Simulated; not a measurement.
Base system: an 18-atom supercell of CeO2 in the fluorite structure (space group Fm-3m, No. 225; a = 5.4645 Å) at its relaxed geometry.

All numbers come from plane-wave PAW DFT at the PBE level (unnamed code 420 eV), without spin-orbit coupling, earlier PAW set.

Before the change:

The pressure is 0.0 GPa.

Perturbation: one Ce atom is added in an open site, starting 1.90 Å from the nearest host atom, atoms relaxed at fixed cell, starting from a slightly rattled geometry.

Q: How does this affect the pressure?

A: The pressure goes from zero to 23.2 GPa.

Q: What happens to the final site of the added atom?

A: The final site of the added atom amounts to 8 O at 2.34–2.35 Å (cubic).

Q: How does this affect the largest displacement of a host atom from its site in the perfect cell?

A: The largest displacement of a host atom from its site in the perfect cell comes out as 0.27 Å.

Other magnetic orders, which the real material may have, were not ruled out. The 4f electrons are in the valence with no U and their state was not checked, so volumes and moments can be off. In so small a cell the defect repeats every few ångströms: this is an ordered compound, not a dilute defect. The mesh was chosen for an insulator and is coarse for the gapless case. Seeded moments were not kept for the base. No Hubbard U is applied, and correlation can decide whether such a compound is a metal. Spin-polarised in the final run: Ce interstitial (started 1.90 Å from the nearest host atom); the other runs are not. The defect cell is spin-polarised and ends with 4.0 μB.
